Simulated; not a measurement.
Take GaSb in the zinc blende structure (space group F-43m, No. 216; a = 6.213 Å) as the base. Axes: x, y, z lie along the cube axes.

All numbers come from PBE (plane waves to 420 eV, PAW, without spin-orbit coupling).

Base values:

| Quantity | Value |
|---|---|
| Pressure | 0.0 GPa |

Perturbation: compressive biaxial strain of 2.50 % in the plane normal to [111], as in epitaxy on a mismatched substrate; the out-of-plane cell vector and the atoms relax.

What does the calculation give for the pressure after the change?

The pressure (mean of the normal stresses, compression positive) goes from zero to 2.0 GPa.

How does this affect the energy relative to the base?

The energy rises by 13 meV/atom.

Whether these cells are dynamically stable was not tested. All final runs are without spin polarisation.

The program is a code for electronic structure.
